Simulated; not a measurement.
## Effect of pressure −1 GPa on K2Te

Consider K₂Te in the anti-fluorite structure (space group Fm-3m, No. 225; a = 8.091 Å).

The change: a negative pressure, −1 GPa.

The values are results of PBEsol, no spin-orbit coupling, not measurements. Settings: 7×7×7 k-points, 0.05 eV Fermi–Dirac smearing.

Volume per atom: 48.02 Å³ (base 44.14 Å³)
Density: 2.37 g/cm³ (base 2.58 g/cm³)
Lattice parameter a: 8.322 Å (base 8.091 Å)
Shortest interatomic distance: 3.603 Å (base 3.503 Å)
Enthalpy H = E + PV relative to the base's energy: -0.29 eV/atom
Band gap: 1.98 eV (base 2.16 eV)
Gap character: indirect, L → Γ (base indirect, a point on the K–Γ line → Γ; the top valence band is very flat)
Mean gap deformation potential ΔEg/Δln V: -2.2 eV
Width of the top valence band: 0.065 eV (base 0.065 eV)
Electron mass: 0.29 mₑ (at Γ) (base 0.29 mₑ (at Γ))
Valley order (the lowest conduction-band minima on the path, energy above the VBM, named in the base's zone): Γ 1.98 eV; X along ⟨100⟩ 3.06 eV (base Γ 2.16 eV; X along ⟨100⟩ 3.07 eV)

Final structure:

```
CELL_PARAMETERS angstrom
      0.00000     4.16088     4.16088
      4.16088     0.00000     4.16088
      4.16088     4.16088     0.00000
ATOMIC_POSITIONS crystal
  K  0.25000 0.25000 0.25000
  K  0.75000 0.75000 0.75000
  Te 0.00000 0.00000 0.00000
```

Cost of the whole job for the changed cell (relaxation, final SCF and bands): around 17 core-seconds (rough).

With Te present, leaving out spin-orbit coupling can change the band edges. Load acts through the strain it causes; cell and atoms are relaxed under it. Effective masses come from finite differences of ±0.01 Å⁻¹. Stability against distortions was not tested.
